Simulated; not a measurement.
# fcc Al (1 1 1) on 3C silicon carbide (1 1 1) (film strained to the substrate, faces as cut)

A periodic stack without vacuum, fcc Al (1 1 1) on 3C silicon carbide (1 1 1) (film strained to the substrate, faces as cut): substrate slab C42Si42, film Al36, surface cells [[1, -3], [2, 1]] and [[0, -3], [3, 0]], film strained by -4.4 and -4.4 %, faces C/Si and Al/Al as cut. The silicon carbide is cut inside its bilayers, so each atom of its faces keeps one bond to the slab and has three broken ones; the usual cut between bilayers breaks only one.

The start was prepared with a machine-learned potential, and the result is one local minimum, with the in-plane cell held and forces under 0.04 eV/Å; the film can end far from its bulk form. Here one Al atom has sunk in past the outermost C atom, which makes the gap at the C face negative.

Method: PBE (plane waves to 420 eV, PAW). No spin–orbit coupling; the runs are not spin-polarised; PBE gaps are too small against experiment. Its k-point mesh 4×4×1, Fermi–Dirac width 0.05 eV.

```
Quantity                                                                                                                  Value
--------------------------------------------------------------------------------  ---------------------------------------------
interface area                                                                                                          58.1 Å²
period                                                                                                                  25.12 Å
gaps between the outermost planes at the two interfaces                                                        1.81 and -0.43 Å
Al–C contacts across the interfaces within 1.22 times the sum of covalent radii                                 28, mean 1.96 Å
Al–Si contacts across the interfaces within 1.22 times the sum of covalent radii                                15, mean 2.63 Å
estimate of the barrier                                                           withheld, since the two interfaces are unlike
```

```
CELL_PARAMETERS angstrom
      8.19395    -0.00092    -0.06799
     -4.09782     7.09409    -0.16466
     -2.30799     1.90861    25.09842
ATOMIC_POSITIONS crystal
  C  0.19516 0.05647 0.02158
  C  0.89697 0.19850 0.02298
  C  0.57683 0.36184 0.02282
  C  0.28823 0.48955 0.02769
  C  0.98790 0.60403 0.02123
  C  0.73071 0.79848 0.01797
  C  0.44204 0.90931 0.01901
  C  0.27501 0.66392 0.12289
  C  0.98834 0.80334 0.12076
  C  0.70357 0.94223 0.12233
  C  0.42023 0.08615 0.12324
  C  0.13967 0.22815 0.12398
  C  0.84298 0.36934 0.11916
  C  0.56009 0.52314 0.12318
  C  0.39520 0.26167 0.22334
  C  0.10626 0.40347 0.22203
  C  0.82192 0.54636 0.22178
  C  0.53467 0.68996 0.22331
  C  0.24890 0.83315 0.22324
  C  0.96397 0.97447 0.22304
  C  0.67965 0.11789 0.22272
  C  0.51045 0.86350 0.32315
  C  0.22466 0.00662 0.32392
  C  0.94018 0.14910 0.32389
  C  0.65505 0.29200 0.32334
  C  0.36660 0.43331 0.32342
  C  0.08126 0.57680 0.32338
  C  0.79590 0.71954 0.32302
  C  0.62783 0.46451 0.42312
  C  0.34172 0.60752 0.42281
  C  0.05622 0.75088 0.42392
  C  0.77123 0.89379 0.42342
  C  0.48580 0.03744 0.42314
  C  0.20001 0.17882 0.42670
  C  0.91481 0.32158 0.42560
  C  0.74357 0.06341 0.52483
  C  0.46415 0.21071 0.52540
  C  0.17795 0.35698 0.52738
  C  0.88833 0.49676 0.52402
  C  0.60064 0.63791 0.52190
  C  0.31715 0.78332 0.52196
  C  0.02807 0.92029 0.52640
  Si 0.31410 0.47569 0.09861
  Si 0.03444 0.62158 0.09601
  Si 0.74489 0.76215 0.09330
  Si 0.46238 0.90327 0.09451
  Si 0.18148 0.04314 0.09557
  Si 0.89924 0.17324 0.09833
  Si 0.58470 0.33176 0.09855
  Si 0.43569 0.07408 0.19823
  Si 0.15126 0.21611 0.19849
  Si 0.86197 0.35850 0.19640
  Si 0.57820 0.50586 0.19805
  Si 0.29145 0.64837 0.19780
  Si 0.00587 0.78986 0.19672
  Si 0.72014 0.93059 0.19766
  Si 0.55182 0.67653 0.29844
  Si 0.26607 0.82006 0.29856
  Si 0.98105 0.96229 0.29840
  Si 0.69675 0.10575 0.29827
  Si 0.41073 0.24827 0.29858
  Si 0.12321 0.39078 0.29794
  Si 0.83866 0.53377 0.29762
  Si 0.67203 0.27920 0.39874
  Si 0.38303 0.41967 0.39896
  Si 0.09754 0.56372 0.39892
  Si 0.81301 0.70724 0.39837
  Si 0.52745 0.85065 0.39832
  Si 0.24118 0.99396 0.39943
  Si 0.95752 0.13672 0.39969
  Si 0.78686 0.88031 0.49862
  Si 0.50231 0.02488 0.49803
  Si 0.21779 0.16604 0.50395
  Si 0.93126 0.30835 0.50211
  Si 0.64427 0.45239 0.49812
  Si 0.35840 0.59600 0.49757
  Si 0.07317 0.73792 0.49941
  Si 0.86929 0.49921 0.59859
  Si 0.62339 0.63852 0.59794
  Si 0.36490 0.76146 0.59695
  Si 0.98037 0.84792 0.60030
  Si 0.69853 0.00996 0.59944
  Si 0.54920 0.21661 0.59927
  Si 0.24049 0.41979 0.60095
  Al 0.45740 0.34221 0.67313
  Al 0.13407 0.33374 0.69530
  Al 0.80645 0.34314 0.69886
  Al 0.46688 0.67064 0.70357
  Al 0.13525 0.67350 0.67339
  Al 0.79065 0.66417 0.70033
  Al 0.46552 0.00563 0.69507
  Al 0.12912 0.99408 0.69043
  Al 0.80456 0.00810 0.69562
  Al 0.70672 0.09349 0.79314
  Al 0.37337 0.09645 0.79121
  Al 0.03911 0.09276 0.79462
  Al 0.70183 0.42529 0.79065
  Al 0.36869 0.42129 0.79207
  Al 0.04054 0.43098 0.79219
  Al 0.70836 0.75878 0.79478
  Al 0.36979 0.75985 0.79241
  Al 0.04474 0.76565 0.79017
  Al 0.94936 0.85336 0.89157
  Al 0.60724 0.85069 0.88727
  Al 0.27547 0.85292 0.88896
  Al 0.94560 0.18398 0.89030
  Al 0.61236 0.18804 0.88812
  Al 0.28339 0.19434 0.88969
  Al 0.94602 0.51740 0.88435
  Al 0.61563 0.52325 0.88569
  Al 0.27938 0.52079 0.88941
  Al 0.06997 0.44606 0.98539
  Al 0.79788 0.35164 0.03503
  Al 0.32453 0.32089 0.99589
  Al 0.17466 0.83074 0.99320
  Al 0.75981 0.61101 0.98753
  Al 0.46567 0.70166 0.99353
  Al 0.96127 0.01559 0.99342
  Al 0.67835 0.02480 0.98222
  Al 0.45199 0.13383 0.98362
```
